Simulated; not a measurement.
This concerns the surface energy of the Cu(100) slab, the mean of its two faces. Reaction: 15 Cu (fcc) → cell A.

Cell A: a slab of Cu (fcc, Fm-3m) cut along (100), 15 atoms, square cell of 2.57 Å (6.6 Å²), symmetry P4/mmm, 25.3 Å thick under 16 Å of vacuum, in-plane vectors held at the crystal's; planes from bottom to top: Cu × 15; all atoms within 0.5 Å of the crystal's sites, so no reconstruction; spin state with PBE: run without spin, k-point mesh 18×18×1.
```yaml
crystal:
  lattice:
    - [2.56669, 0.00000, 0.00000]
    - [0.00000, 2.56669, 0.00000]
    - [0.00000, 0.00000, 41.40894]
  atoms:
    - { symbol: Cu, position: [0.00000, 0.00000, 0.19448] }
    - { symbol: Cu, position: [0.50000, 0.50000, 0.23693] }
    - { symbol: Cu, position: [0.00000, 0.00000, 0.28093] }
    - { symbol: Cu, position: [0.50000, 0.50000, 0.32480] }
    - { symbol: Cu, position: [0.00000, 0.00000, 0.36859] }
    - { symbol: Cu, position: [0.50000, 0.50000, 0.41240] }
    - { symbol: Cu, position: [0.00000, 0.00000, 0.45619] }
    - { symbol: Cu, position: [0.50000, 0.50000, 0.50000] }
    - { symbol: Cu, position: [0.00000, 0.00000, 0.54381] }
    - { symbol: Cu, position: [0.50000, 0.50000, 0.58760] }
    - { symbol: Cu, position: [0.00000, 0.00000, 0.63141] }
    - { symbol: Cu, position: [0.50000, 0.50000, 0.67520] }
    - { symbol: Cu, position: [0.00000, 0.00000, 0.71907] }
    - { symbol: Cu, position: [0.50000, 0.50000, 0.76307] }
    - { symbol: Cu, position: [0.00000, 0.00000, 0.80552] }
```

Reference: Cu (fcc, Fm-3m), 1 atom in the cell, a perfect crystal on lattice vectors that match the other cells'; spin state with PBE: run without spin, k-point mesh 18×18×25 on the run's own vectors.

Computed with an electronic-structure code (plane waves, PAW), the program's default PAW set, cutoff 420 eV. The structures are at rest with PBE, within the held lattices. Neutral cells; Fermi-Dirac smearing of at most 0.10 eV in the solids, energies taken to zero width. A dispersion term (D3(BJ), or D4 for r2SCAN) was computed beside these levels and is taken off wherever the name lacks it. Nuclei at rest; no vibrational terms. Cells are local rest points, mostly with their start's symmetry. No correction for cell size.

**Question.** Predict the value from PBE.

**Answer.** 1.49 J/m², for 15 Cu (fcc) → cell A.

The program is an electronic-structure code.
